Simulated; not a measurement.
TiSe2, response to strain

The reference is TiSe2 in the CdI2 type structure (space group P-3m1, No. 164; a = 3.542 Å, c = 6.071 Å; layered, stacked along the Cartesian z axis; relaxed with 0.1 eV smearing).

Strains are applied to the cell and any free atomic positions relax.

Computed with r2SCAN+rVV10/PAW, without spin-orbit coupling.

Notes on the quantities. energy relative to the base: free energy F.

| isotropic strain (%) | energy relative to the base (meV/atom) |
|---|---|
| -1.48 | 6.1 |
| 0 | 0.0 |
| 1 | 2.6 |
| 2.94 | ? |
| 5.81 | 73.3 |

Task: Fit ΔE = Aε² + Bε³ (ε in %) to the rows shown and predict the withheld row.

Result: Least squares on the printed values gives A = 2.66 and B = -0.085 meV/atom (largest residual 0.0 meV/atom); this predicts 20.9 meV/atom, and the run gives 20.6 meV/atom, 0.3 lower.

Stability against distortions was not tested. All final runs are without spin polarisation.
